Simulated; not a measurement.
Start of a relaxation of WS2 on WS2 on WS2 (WS2 trigonal-prismatic (1H); facing atoms over hollows or bridges):

```yaml
crystal:
  lattice:
    - [3.15936, 0.00000, 0.00000]
    - [-1.57968, 2.73608, 0.00000]
    - [0.00000, 0.00000, 33.62000]
  atoms:
    - { symbol: S, position: [0.66667, 0.33333, 0.26770] }
    - { symbol: W, position: [0.33333, 0.66667, 0.31440] }
    - { symbol: S, position: [0.66667, 0.33333, 0.36109] }
    - { symbol: S, position: [0.33333, 0.66667, 0.45330] }
    - { symbol: W, position: [0.66667, 0.33333, 0.50000] }
    - { symbol: S, position: [0.33333, 0.66667, 0.54670] }
    - { symbol: S, position: [0.66667, 0.33333, 0.63891] }
    - { symbol: W, position: [0.33333, 0.66667, 0.68560] }
    - { symbol: S, position: [0.66667, 0.33333, 0.73230] }
```

These are PBE+D3(BJ) (plane waves to 420 eV, PAW) values and carry that method's errors. Scalar-relativistic, without spin–orbit coupling. Its k-point mesh 12×12×1, Fermi–Dirac width 0.01 eV. A dipole correction is on.

Held fixed: the whole cell; free forces relaxed under 0.012 eV/Å.

Problem. What does it relax into, and how much energy is released?

Solution. The energy falls by 0.015 eV, and the end has space group P-6m2, which the start had and the run cannot lower; the largest move of an atom within the cell is 0.155 Å (S7).

```yaml
crystal:
  lattice:
    - [3.15936, 0.00000, 0.00000]
    - [-1.57968, 2.73608, 0.00000]
    - [0.00000, 0.00000, 33.62000]
  atoms:
    - { symbol: S, position: [0.66667, 0.33333, 0.27203] }
    - { symbol: W, position: [0.33333, 0.66667, 0.31890] }
    - { symbol: S, position: [0.66667, 0.33333, 0.36571] }
    - { symbol: S, position: [0.33333, 0.66667, 0.45320] }
    - { symbol: W, position: [0.66667, 0.33333, 0.50001] }
    - { symbol: S, position: [0.33333, 0.66667, 0.54681] }
    - { symbol: S, position: [0.66667, 0.33333, 0.63428] }
    - { symbol: W, position: [0.33333, 0.66667, 0.68110] }
    - { symbol: S, position: [0.66667, 0.33333, 0.72796] }
```
